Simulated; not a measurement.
Starting geometry of a relaxation of a model of amorphous Ge12Sb12Te30Al3, as a machine-learned potential (CHGNet) left it. It is a model cell: composition and starting density were chosen by hand, and all elements were melted together.

```yaml
crystal:
  lattice:
    - [12.21126, 0.00000, 0.00000]
    - [0.00000, 12.21126, 0.00000]
    - [0.00000, 0.00000, 12.21126]
  atoms:
    - { symbol: Ge, position: [0.64859, 0.92078, 0.13492] }
    - { symbol: Ge, position: [0.43763, 0.23553, 0.07686] }
    - { symbol: Ge, position: [0.47555, 0.96678, 0.53243] }
    - { symbol: Ge, position: [0.77882, 0.25028, 0.52559] }
    - { symbol: Ge, position: [0.22628, 0.70651, 0.40448] }
    - { symbol: Ge, position: [0.79392, 0.77201, 0.68339] }
    - { symbol: Ge, position: [0.99291, 0.72016, 0.68890] }
    - { symbol: Ge, position: [0.07971, 0.39310, 0.32832] }
    - { symbol: Ge, position: [0.23338, 0.04832, 0.26883] }
    - { symbol: Ge, position: [0.84857, 0.18237, 0.24812] }
    - { symbol: Ge, position: [0.34079, 0.57673, 0.52864] }
    - { symbol: Ge, position: [0.91272, 0.01174, 0.86508] }
    - { symbol: Sb, position: [0.75348, 0.77511, 0.46358] }
    - { symbol: Sb, position: [0.62291, 0.27668, 0.22812] }
    - { symbol: Sb, position: [0.18215, 0.43728, 0.80108] }
    - { symbol: Sb, position: [0.70953, 0.51418, 0.73144] }
    - { symbol: Sb, position: [0.31509, 0.24291, 0.51440] }
    - { symbol: Sb, position: [0.96645, 0.84801, 0.22582] }
    - { symbol: Sb, position: [0.66306, 0.55106, 0.41265] }
    - { symbol: Sb, position: [0.68522, 0.71951, 0.86479] }
    - { symbol: Sb, position: [0.47083, 0.49913, 0.69654] }
    - { symbol: Sb, position: [0.13291, 0.20747, 0.97030] }
    - { symbol: Sb, position: [0.97953, 0.26897, 0.65874] }
    - { symbol: Sb, position: [0.34948, 0.76179, 0.22778] }
    - { symbol: Te, position: [0.97328, 0.15174, 0.45621] }
    - { symbol: Te, position: [0.75616, 0.97529, 0.32572] }
    - { symbol: Te, position: [0.91208, 0.24912, 0.88129] }
    - { symbol: Te, position: [0.01042, 0.58573, 0.87668] }
    - { symbol: Te, position: [0.31775, 0.67933, 0.74670] }
    - { symbol: Te, position: [0.59047, 0.29036, 0.72990] }
    - { symbol: Te, position: [0.64490, 0.13088, 0.01579] }
    - { symbol: Te, position: [0.31654, 0.07171, 0.98936] }
    - { symbol: Te, position: [0.16597, 0.81560, 0.07709] }
    - { symbol: Te, position: [0.45004, 0.97213, 0.26111] }
    - { symbol: Te, position: [0.49727, 0.76650, 0.01857] }
    - { symbol: Te, position: [0.24608, 0.21011, 0.74157] }
    - { symbol: Te, position: [0.08669, 0.92275, 0.75205] }
    - { symbol: Te, position: [0.55718, 0.22221, 0.44300] }
    - { symbol: Te, position: [0.36561, 0.42653, 0.96152] }
    - { symbol: Te, position: [0.80173, 0.66349, 0.24770] }
    - { symbol: Te, position: [0.45463, 0.95971, 0.74776] }
    - { symbol: Te, position: [0.85428, 0.46199, 0.53558] }
    - { symbol: Te, position: [0.27609, 0.26814, 0.26961] }
    - { symbol: Te, position: [0.71417, 0.49433, 0.97243] }
    - { symbol: Te, position: [0.17407, 0.57491, 0.23143] }
    - { symbol: Te, position: [0.16040, 0.44563, 0.55160] }
    - { symbol: Te, position: [0.83780, 0.84666, 0.00622] }
    - { symbol: Te, position: [0.77564, 0.00057, 0.68322] }
    - { symbol: Te, position: [0.02561, 0.77232, 0.46373] }
    - { symbol: Te, position: [0.51336, 0.74510, 0.50003] }
    - { symbol: Te, position: [0.49489, 0.48672, 0.25530] }
    - { symbol: Te, position: [0.02436, 0.08059, 0.14808] }
    - { symbol: Te, position: [0.90090, 0.38928, 0.20051] }
    - { symbol: Te, position: [0.25608, 0.00245, 0.49084] }
    - { symbol: Al, position: [0.15258, 0.75226, 0.87027] }
    - { symbol: Al, position: [0.61460, 0.08719, 0.80361] }
    - { symbol: Al, position: [0.52109, 0.55083, 0.04848] }
```

The numbers are results of PBE-D3(BJ), scalar-relativistic without spin-orbit coupling, PAW (unnamed code default set, large-core Te) (plane waves to 420 eV), not measurements. Sampling: one k-point at (1/4, 1/4, 1/4); Fermi-Dirac width 0.05 eV; collinear spin, started from a total moment of 1 μB (the moments died out). One k-point is coarse where levels lie close to the Fermi energy, as here: forces can move by some tenths of an eV/Å on a denser mesh. The cell may change its volume and shape.

Neighbours within Ge-Ge 2.82 Å, Ge-Sb 2.90 Å, Ge-Te 3.02 Å, Ge-Al 2.89 Å, Sb-Sb 3.20 Å, Sb-Te 3.14 Å, Sb-Al 3.12 Å, Te-Te 3.31 Å, Te-Al 3.11 Å, Al-Al 2.90 Å count as bonded.

Question: What does the relaxation do?

Answer: The energy falls by 149 meV/atom in 47 steps, and the largest force component goes from 1.00 to 0.027 eV/Å. Self-consistency was reached. The volume changes by -3.5 %, to 1757.2 Å³ (the energy change holds a step of up to some meV/atom where a fresh plane-wave basis is taken at the new cell). Stress components of up to 0.0 GPa stay. Mean coordination at one set of cut-offs (metal atoms count anions alone where O, N, F or Cl are present): Ge 3.92 to 3.08, Sb 4.08 to 3.25, Te 3.00 to 2.47, Al 4.00 to 4.00.

Question: How do the atoms move (Å, apart from the cell's own change and a common shift)?

Answer: 
```csv
atom,dx,dy,dz
Sb24,1.43,0.27,0.71
Te49,0.69,1.18,-0.61
Sb19,0.21,-1.26,-0.29
Te53,1.06,0.00,-0.76
Te30,-0.92,-0.62,-0.39
Sb18,0.28,-1.04,0.07
Te54,0.50,0.82,0.43
Te52,-0.66,-0.43,-0.67
Te27,-0.73,0.05,-0.72
Sb17,0.76,0.47,-0.45
Te38,0.52,-0.67,-0.45
Te44,0.04,0.16,0.90
Te51,-0.44,0.14,0.79
Te42,0.03,0.69,0.56
Te47,-0.42,-0.57,-0.53
Sb20,-0.57,0.29,-0.55
Ge3,0.47,0.28,0.64
Ge4,-0.66,0.06,0.47
Te36,-0.27,-0.75,-0.02
Te35,-0.71,-0.26,0.24
Ge8,-0.52,-0.37,0.44
Ge10,0.29,0.49,-0.49
Te40,-0.50,-0.53,-0.17
Te25,-0.37,0.22,-0.58
Te41,-0.14,-0.07,0.70
Sb21,-0.09,-0.23,0.65
Sb22,-0.65,0.15,-0.12
Al57,-0.34,-0.09,0.56
Sb14,0.39,0.47,-0.20
Te26,0.32,-0.40,-0.37
Ge7,0.23,-0.21,-0.55
Sb16,-0.01,-0.03,0.61
Te50,0.25,0.28,0.47
Sb23,0.50,0.32,-0.04
Ge9,-0.42,0.24,-0.34
Te32,-0.22,0.36,0.41
Te46,0.21,0.53,-0.13
Te34,-0.26,0.43,0.29
Ge5,0.49,0.23,-0.12
Sb15,-0.22,-0.35,-0.36
Ge2,0.15,-0.22,0.41
Ge11,0.23,0.27,0.30
Te45,0.19,0.16,0.39
Te37,-0.05,-0.32,-0.32
Te39,0.28,-0.15,0.30
Te29,0.23,0.27,0.18
Ge6,0.18,0.27,-0.21
Te48,0.00,0.17,-0.31
Sb13,0.06,-0.31,-0.14
Te43,-0.29,0.16,0.06
Te33,-0.03,0.24,-0.16
Ge12,-0.17,-0.12,-0.19
Ge1,-0.04,-0.20,-0.18
Al56,-0.12,-0.20,0.08
Al55,-0.18,-0.16,0.06
Te28,-0.11,0.05,-0.21
Te31,0.13,-0.19,-0.06
```
